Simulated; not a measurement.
Functionals compared on the (10-11) surface of Y2C in its 1x1 cell (cut with top plane Y, bottom plane Y), outermost plane spacing 1.48 Å in the ideal cut (one of several cuts of this face), with 2 Y a cell over the bulk's ratio, in the program (plane waves, PAW). The structure was relaxed with PBE; the other rows are single points on it. Cutoff 420 eV (500 eV for r2SCAN).

Model: 11-atom slab, C3Y8, 10.7 Å thick at the start, 11x6x1 mesh, Fermi-Dirac 0.1 eV, dipole correction, all atoms relaxed; held to the part of the start's symmetry that mesh and held atoms allow; no spin, no spin-orbit, no U. These notes are the PBE run's.

```
functional  work function of the top face (eV)           rough cost of the single point
----------  ----------------------------------  ---------------------------------------
PBE                                       3.03                                        –
LDA                                       3.19                 roughly 100 core-seconds
PBEsol                                    3.07  about 100 core-seconds (a rough figure)
RPBE                                      2.94            very roughly 110 core-seconds
r2SCAN                                       …            around 4 core-minutes (rough)
```

Task: Complete the blanks.

Result: 
- r2SCAN, work function of the top face (eV): 3.09

The program is an electronic-structure code.
